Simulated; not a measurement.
This concerns the energy of one form of SiC over another. The value is E(A) − E(B), in meV per atom.

A: SiC (Fd-3c), 48 atoms in the cell; this is a structure built by hand that this text hasn't matched to a measured one, k-point mesh 4×4×4 on the run's own vectors.
```xyz
48
Lattice="10.7400 0.0000 0.0000 5.3700 9.3011 0.0000 5.3700 3.1004 8.7692" Properties=species:S:1:pos:R:3 pbc="T T T"
Si    14.3162     7.2364     4.0253
C     14.3132     6.2126     5.4807
C     13.4250     8.7765     4.0304
Si    13.4250     6.7218     6.9361
Si    12.5337     9.2946     5.4807
C     12.5368     8.2637     6.9311
C      9.8518     4.6624     1.0961
Si    11.6312     4.6570     1.0961
Si     8.9575     6.2007     1.0961
C     12.5163     6.2007     1.0961
C      9.8518     7.7391     1.0961
Si    11.6312     7.7444     1.0961
Si     9.8487     2.5858     4.0253
C     11.6282     2.5876     4.0304
C      8.9637     3.1004     5.4807
Si    12.5225     3.1004     5.4807
Si     9.8487     3.6149     6.9361
C     11.6282     3.6131     6.9311
C      7.1668     7.2381     4.0304
Si     7.1637     6.2072     5.4807
Si     8.0550     8.7801     4.0253
C      8.0550     6.7254     6.9311
C      8.9432     9.2893     5.4807
Si     8.9462     8.2655     6.9361
C      8.9432     4.1378     8.4150
Si     8.9462     9.3076     1.0961
Si     8.0550     5.6797     8.4099
C      8.0550     9.8257     2.5465
C     12.5368     3.0885     1.0961
Si    12.5337     2.0647     2.5516
Si     9.8487    10.8578     5.4807
C     11.6282    10.8631     5.4807
C     14.3337     3.1004     5.4807
Si     7.1525     3.1004     5.4807
Si    15.2187     4.6441     5.4807
C      6.2582     4.6387     5.4807
C      9.8518     8.7883     8.4150
Si    11.6312     8.7865     8.4099
Si    14.3275     6.2007     1.0961
C      7.1463     6.2007     1.0961
C     15.2218     6.7135     2.5465
Si     6.2612     6.7153     2.5516
Si    12.5337     4.1360     8.4099
C     12.5368     9.3130     1.0961
C     13.4250     5.6761     8.4150
Si    13.4250     9.8222     2.5516
Si     8.9462     3.0939     1.0961
C      8.9432     2.0630     2.5465
```

B: SiC (Pm-3n), 12 atoms in the cell; this is a structure built by hand that this text hasn't matched to a measured one, k-point mesh 6×6×6 on the run's own vectors.
```
CSi
1.0
    5.35692     0.00000     0.00000
    0.00000     5.35692     0.00000
    0.00000     0.00000     5.35692
Si C
6 6
Cartesian
  1.33923   0.00000   2.67846
  4.01769   0.00000   2.67846
  2.67846   1.33923   0.00000
  2.67846   4.01769   0.00000
  0.00000   2.67846   1.33923
  0.00000   2.67846   4.01769
  0.00000   1.33923   2.67846
  0.00000   4.01769   2.67846
  1.33923   2.67846   0.00000
  4.01769   2.67846   0.00000
  2.67846   0.00000   4.01769
  2.67846   0.00000   1.33923
```

Computed with an electronic-structure code (plane waves, PAW), the program's default PAW set, cutoff 420 eV. The structures are at rest with PBE; other levels are single points on them. HSE06 runs on coarser k-point meshes, mended by the PBE difference between the two meshes. Neutral cells; Fermi-Dirac smearing of at most 0.05 eV in the solids, energies taken to zero width. The lattices are those relaxed with PBE, so at other levels the solids can be strained, which adds to the spread. Larger cells are relaxed from a start prepared with the learned potential CHGNet, on a coarser mesh till forces fall under 0.03 eV/Å, which some starts already meet. A dispersion term (D3(BJ), or D4 for r2SCAN) was computed beside these levels and is taken off wherever the name lacks it. No zero-point or thermal terms. Cells are local rest points, mostly with their start's symmetry. No phonons were computed, so the higher form may be unstable once its symmetry is let go.

Question: Give the value at the level PBE.

Answer: 362 meV/atom for A less B, so SiC (Pm-3n) (B) lies lower.

Question: List the value at the remaining levels and say how far they part.

Answer: 
```csv
Level,value (meV/atom),less PBE
HSE06,408,46
```

The levels shown span 46 meV/atom, from PBE (362) to HSE06 (408).

The program is an electronic-structure code.
